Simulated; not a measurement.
**Work function of Hf(0001) slab by several functionals**

All runs by the program (plane waves, PAW, no spin-orbit coupling): 8 layers on the in-plane lattice of PBE, ions relaxed at each level.

```tsv
level	work function (eV)
LDA	[?]
PBE	[?]
PBEsol	4.38
r2SCAN	4.45
```

Some entries are withheld; supply them.


- LDA, work function (eV): 4.48
- PBE, work function (eV): 4.33

Which level lies nearest to measurement, and on which side does PBE miss?

Measured (a polycrystalline sample, not this face): 3.90 eV (measured; Richard Tran, Xiang-Guo Li, Joseph H. Montoya et al., Surface Science (2019), arXiv:1902.07811). Misses: LDA +0.58, PBE +0.43, PBEsol +0.48, r2SCAN +0.55 eV. Nearest is PBE, though measured values of one face scatter by 0.1 eV or more.

The program is a first-principles code.
